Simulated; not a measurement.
## CrCuO2, element substitutions

The reference is CrCuO₂ (space group R-3m, No. 166; ferromagnetic).

```
CELL_PARAMETERS angstrom
      1.48189     0.85557     5.64014
     -1.48189     0.85557     5.64014
      0.00000    -1.71114     5.64014
ATOMIC_POSITIONS crystal
  Cu 0.00000 0.00000 0.00000
  Cr 0.50000 0.50000 0.50000
  O  0.10812 0.10812 0.10812
  O  0.89188 0.89188 0.89188
```

Each row replaces one element on all its sites; cell and atoms are relaxed.

Calculations: PBEsol/PAW, no spin-orbit coupling.

```tsv
case	magnetic state	shortest interatomic distance	largest site moment
base	ferromagnetic	1.829 Å	2.38 μB
O → F	ferromagnetic	___	3.11 μB
Cu → V	ferrimagnetic	___	___
Cu → Ag	ferromagnetic	1.975 Å	2.35 μB
```

Q: Some entries are withheld; estimate them.

A: 
- O → F, shortest interatomic distance: 2.044 Å
- Cu → V, shortest interatomic distance: 1.926 Å
- Cu → V, largest site moment: 2.23 μB

Whether these cells are dynamically stable was not tested. As relaxed here, CrCuF2 is a hypothetical phase, not in the database extracts checked. Seeded moments were not kept for Cu → V. No Hubbard U is applied and the magnetic state is the run's own (CrCuF2 ferromagnetic; CrCuO2 ferromagnetic; VCrO2 ferrimagnetic; CrAgO2 ferromagnetic); small cells can't hold the antiferromagnetic order that many such compounds have, so gaps and moments can be off. CrCuF2 changed shape or symmetry markedly on relaxing and may have left the parent's structure type.
